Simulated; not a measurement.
Start of a relaxation of tetragonal ZrO2 (1 0 1) on zinc-blende InAs (1 1 1) (film strained to the substrate, faces as cut), prepared with a machine-learned potential:

```
CELL_PARAMETERS angstrom
      7.57589     0.00000     0.16299
     -3.78794     6.56091    -0.04041
      1.22403     0.17194    25.27636
ATOMIC_POSITIONS crystal
  As 0.11475 0.47384 0.00299
  As 0.74860 0.00158 0.02776
  As 0.45438 0.03690 0.05158
  As 0.50760 0.67298 0.16059
  As 0.17428 0.03908 0.16467
  As 0.86229 0.37478 0.16586
  As 0.75973 0.65444 0.30904
  As 0.42483 0.98541 0.30447
  As 0.10205 0.32959 0.30548
  As 0.01389 0.63441 0.45495
  As 0.68539 0.97095 0.43569
  As 0.33404 0.28936 0.45893
  In 0.20761 0.72157 0.12696
  In 0.84486 0.02956 0.13032
  In 0.54139 0.35059 0.12295
  In 0.44881 0.66092 0.26591
  In 0.10091 0.99000 0.26993
  In 0.77132 0.32544 0.27125
  In 0.67915 0.61286 0.41448
  In 0.34259 0.97146 0.40936
  In 0.04724 0.32293 0.41061
  In 0.06996 0.64009 0.55832
  In 0.59367 0.98712 0.53730
  In 0.09701 0.15240 0.54848
  Zr 0.66342 0.94653 0.66981
  Zr 0.65659 0.43676 0.66250
  Zr 0.19169 0.94839 0.66877
  Zr 0.18941 0.46565 0.66784
  O  0.53146 0.13078 0.64607
  O  0.53760 0.62196 0.65143
  O  0.17732 0.43616 0.58599
  O  0.17424 0.95502 0.58676
  O  0.32414 0.77465 0.68919
  O  0.27730 0.25270 0.68696
  O  0.80324 0.01153 0.59249
  O  0.97267 0.59948 0.64254
  Zr 0.31639 0.77258 0.78199
  Zr 0.32826 0.29221 0.78174
  Zr 0.84055 0.80145 0.77828
  Zr 0.82898 0.28511 0.78100
  O  0.21423 0.97394 0.75847
  O  0.18648 0.46862 0.75829
  O  0.88964 0.25528 0.69583
  O  0.88594 0.86205 0.69717
  O  0.95674 0.61453 0.79841
  O  0.97397 0.10532 0.80130
  O  0.62364 0.96166 0.75493
  O  0.63989 0.41008 0.74037
  Zr 0.96512 0.63091 0.89164
  Zr 0.96709 0.10954 0.89136
  Zr 0.49669 0.63180 0.89027
  Zr 0.47704 0.13029 0.89905
  O  0.82561 0.80038 0.86846
  O  0.89918 0.33430 0.86584
  O  0.51897 0.17191 0.82071
  O  0.53252 0.62460 0.80310
  O  0.62763 0.44344 0.91041
  O  0.62596 0.96479 0.90742
  O  0.27914 0.72844 0.86232
  O  0.27029 0.32844 0.86237
  O  0.16612 0.98069 0.91130
  O  0.34096 0.54952 0.96289
  O  0.99501 0.57902 0.96784
  O  0.95875 0.19843 0.97579
```

Level of theory: PBE (plane waves to 420 eV, PAW). Spin–orbit coupling is left out; the runs are not spin-polarised. Its k-point mesh 4×4×1, Fermi–Dirac width 0.05 eV.

Held fixed: cell quantities a, b, gamma; free forces relaxed under 0.04 eV/Å.

Problem. What does it relax into, and how much energy is released?

Solution. The energy falls by 2.140 eV, and the end has space group P1.

```
CELL_PARAMETERS angstrom
      7.57036    -0.00255     0.33212
     -3.78895     6.56044    -0.00957
      1.79554     0.61816    24.89748
ATOMIC_POSITIONS crystal
  As 0.07018 0.44610 0.00613
  As 0.72545 0.96089 0.02503
  As 0.45026 0.04669 0.03552
  As 0.51062 0.67230 0.15454
  As 0.15066 0.02745 0.16704
  As 0.86192 0.38814 0.15735
  As 0.74465 0.65102 0.30973
  As 0.42319 0.99182 0.29961
  As 0.08988 0.33725 0.30120
  As 0.02432 0.63427 0.45687
  As 0.70723 0.98689 0.43907
  As 0.33761 0.28220 0.44830
  In 0.23014 0.75036 0.12148
  In 0.84945 0.04300 0.12457
  In 0.51844 0.31961 0.11900
  In 0.44586 0.66415 0.26255
  In 0.09147 0.99533 0.27328
  In 0.77296 0.34226 0.26446
  In 0.70072 0.63610 0.41851
  In 0.36759 0.96175 0.40720
  In 0.05577 0.33119 0.40671
  In 0.14845 0.68779 0.55745
  In 0.57617 0.91695 0.54306
  In 0.13151 0.17799 0.54665
  Zr 0.68468 0.96461 0.67036
  Zr 0.67602 0.45273 0.66430
  Zr 0.21822 0.97481 0.66998
  Zr 0.21207 0.47707 0.66888
  O  0.56204 0.15164 0.64595
  O  0.56576 0.64509 0.65138
  O  0.21152 0.44123 0.58847
  O  0.20269 0.99647 0.59027
  O  0.33162 0.78364 0.68789
  O  0.30699 0.27278 0.68911
  O  0.82672 0.02925 0.58723
  O  0.98139 0.60439 0.63613
  Zr 0.31275 0.76947 0.78425
  Zr 0.32930 0.29125 0.78431
  Zr 0.83833 0.79604 0.77976
  Zr 0.82652 0.28164 0.78371
  O  0.21821 0.97765 0.76127
  O  0.19200 0.47176 0.76050
  O  0.91042 0.26389 0.69674
  O  0.90675 0.87809 0.69868
  O  0.95272 0.61155 0.80055
  O  0.96249 0.09629 0.80323
  O  0.62183 0.96310 0.75467
  O  0.65271 0.42380 0.74264
  Zr 0.93817 0.61050 0.89425
  Zr 0.94393 0.09036 0.89292
  Zr 0.47375 0.61732 0.89281
  Zr 0.45114 0.11277 0.90320
  O  0.80591 0.78330 0.87168
  O  0.87831 0.31991 0.86827
  O  0.51295 0.16805 0.82316
  O  0.52792 0.62478 0.80568
  O  0.59638 0.42244 0.91406
  O  0.59923 0.94495 0.90866
  O  0.25543 0.70769 0.86458
  O  0.25057 0.31591 0.86460
  O  0.13862 0.96151 0.91323
  O  0.30500 0.53349 0.96643
  O  0.95751 0.55486 0.97129
  O  0.93319 0.17964 0.97645
```
